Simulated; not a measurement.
Surface energy of the (211) surface of fcc Pd in its 1x1 cell, outermost plane spacing 0.81 Å in the ideal cut, worked from total energies, which count from the potentials' own zero.

Method: PBE (plane waves to 420 eV, PAW).

Slab: 14 atoms, 10.5 Å thick at the start (thin: gaps and levels are the slab's own); k 13x6x1, smearing 0.1 eV, dipole-corrected; all atoms relaxed; symmetry of the start imposed; no spin, no spin-orbit, no U.

```
quantity                                             value
------------------------------------------  --------------
slab, Pd14                                  -97616.2717 eV
bulk cell, Pd, on the slab's in-plane mesh   -6972.8532 eV
area of one face                                 19.048 Å²
```

What surface energy follows, as the mean over the slab's two faces?

the slab holds N = 14 bulk cells, so E(slab) − N·E(bulk) = 3.672 eV. Divided by 2A = 38.10 Å² this is 96.4 meV/Å², and with 1 eV/Å² = 16.02 J/m², γ = 1.54 J/m².
